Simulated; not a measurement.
hcp Mg, cell Mg64, at 600 K and a fixed volume of 22.95 Å³/atom (total pressure 1.7 GPa in the classical run, on this k-sampling). These are PBE (plane waves, PAW) values and carry that method's errors. k-points: one point, (1/4, 1/4, 1/4). The nuclei were sampled twice by Langevin dynamics: as classical particles (0.9 ps), and as quantum particles by path-integral MD with a ring of 2 beads (1.2 ps). The classical run's thermal shifts were scaled from its mean of 589 K to the target. k_BT = 51.7 meV.

### Question
Are classical nuclei good enough here for the energy, the pressure and the atoms' spread?

### Answer
The quantum kinetic energy is 1.02 times 3k_BT/2; the total energy differs by 0 ± 2 meV/atom and the pressure by -0.01 ± 0.04 GPa. U_iso of Mg goes from 0.029 Å² to 0.027 Å². This drop is no quantum effect: each U_iso has a sampling error of about 0.001 Å², and only the classical run was scaled to the target temperature. Quantum motion widens the atoms' spread, here by too little to resolve. Classical nuclei serve within about 10 %.
